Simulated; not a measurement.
The parent structure is Ru in the hcp (Mg type) structure (space group P6_3/mmc, No. 194; relaxed with 0.1 eV smearing).

```
Ru
1.0
    2.72191     0.00000     0.00000
   -1.36096     2.35725     0.00000
    0.00000     0.00000     4.29398
Ru
2
Cartesian
  1.36096   0.78575   3.22049
  0.00000   1.57150   1.07350
```

Cartesian axes are those of the cell as printed.

Computed with PBE (PAW, without spin-orbit coupling).

Strains are applied to the cell and any free atomic positions relax.

One change was made to it. Results:

The energy increases by 1.0 meV/atom; the pressure (mean of the normal stresses, compression positive) stays 0.0 GPa; the shortest interatomic distance decreases by 0.013 Å (2.661 Å → 2.648 Å).

Q: What was done to the base?
(A) tensor shear ε_xz = +1.43 %
(B) tensor shear ε_xz = +0.57 %
(C) tensor shear ε_xz = +1.14 %

A: B, tensor shear ε_xz = +0.57 %. For comparison, the energy relative to the base in the other runs: tensor shear ε_xz = +1.14 % gives +4.1 meV/atom; tensor shear ε_xz = +1.43 % gives +6.5 meV/atom.

Stability against distortions was not tested. All final runs are without spin polarisation.
